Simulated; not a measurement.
Base system: Ni in the hcp (Mg type) structure (space group P6_3/mmc, No. 194; a = 2.4500 Å, c = 4.0145 Å; ferromagnetic; relaxed with 0.1 eV smearing). Axes: x lies along a and z along c of the hexagonal cell.

Calculations: DFT with PBEsol, PAW potentials and a 420 eV plane-wave cutoff, without spin-orbit coupling, earlier PAW set.

Before the change:

| Property | Value |
|---|---|
| Pressure | 0.0 GPa |
| Shortest interatomic distance | 2.450 Å |

One thing is altered: biaxial strain +4.12 %, plane normal [001], relaxed out of plane (Cartesian); in-plane vectors clamped, the third vector and the atoms free.

Problem. Estimate the effect on the pressure.

Solution. The pressure (mean of the normal stresses, compression positive) goes from zero to -9.1 GPa.

Problem. What does the calculation give for the ratio −ε⊥/ε∥ after the change?

Solution. The ratio −ε⊥/ε∥ comes out as 0.72.

Problem. How does this affect the shortest interatomic distance?

Solution. The shortest interatomic distance falls by 0.008 Å to 2.442 Å.

The magnetic state is the one reached from the starting moments; the real material's order can differ, and small cells can't hold many antiferromagnetic ones. No phonon test of stability was made. This is not the structure that Ni has at room temperature and ambient pressure.
